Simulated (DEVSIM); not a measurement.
System: Mo/Ta2O5/p-Si capacitor, at 300 K.

| layer (left to right) | material | thickness (nm) | Na (cm⁻³) |
|---|---|---|---|
| 1 | Ta2O5 | 12.0 | - |
| 2 | Si | 2200 | 6.9e16 |

Metal gate on the left, work function 4.6 eV. Fixed charge at the semiconductor interface 0 cm⁻² (in units of +e); no interface traps.

The device is made up for the run: typed textbook-type constants, with dimensions and the other settings drawn at random. Values at 300 K.

| parameter | Ta2O5 | Si |
|---|---|---|
| gap (eV) | 4.4 | 1.124 |
| affinity (eV) | 3.3 | 4.05 |
| permittivity | 24 | 11.7 |
| Nc (cm⁻³) | - | 2.86e19 |
| Nv (cm⁻³) | - | 3.1e19 |

Simulated with DEVSIM: 1D Poisson equation in equilibrium, Boltzmann statistics, complete ionisation; no quantum confinement or tunnelling. Metal contacts follow the ideal Schottky-Mott rule: no Fermi-level pinning, no interface dipoles.

The substrate doping was swept, all else fixed.

| substrate doping (cm^-3) | flat-band voltage (V) | threshold voltage (band bending 2φF) (V) | minimum of the low-frequency capacitance (μF/cm²) |
|---|---|---|---|
| 3.4e15 | -0.34 | 0.33 | 0.0236 |
| 6.9e15 | -0.36 | 0.36 | 0.0329 |
| 1.4e16 | -0.37 | 0.39 | 0.0439 |
| 3.4e16 | -0.40 | 0.43 | 0.0653 |
| 6.9e16 | -0.42 | 0.47 | 0.0911 |
| 1.4e17 | -0.43 | 0.52 | 0.121 |

From the first row to the last the flat-band voltage goes from -0.34 to -0.43. From the first row to the last the threshold voltage (band bending 2φF) goes from 0.33 to 0.52.
